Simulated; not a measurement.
## A constructed model of the (0001) surface of hcp Zr (in the relaxation the top Zr plane sank by 0.74 Å towards the Os), a layer of Os in place of the second plane (bottom of the slab: a bare face, its two planes held)

Method: PBE (plane waves to 420 eV, PAW).

Slab: 6 atoms, 12.6 Å thick at the start; k 13x13x1, smearing 0.1 eV, dipole-corrected; 2 atoms held, the rest relaxed; held to the start's symmetry, so lower structures may exist; no spin, no spin-orbit, no U. It is one candidate, not shown to be the stable structure of the face.

```json
{
  "work_function_of_the_top_face": "3.90 eV",
  "energy_released_by_relaxation": "0.98 eV",
  "cost": "very roughly 3 core-minutes"
}
```
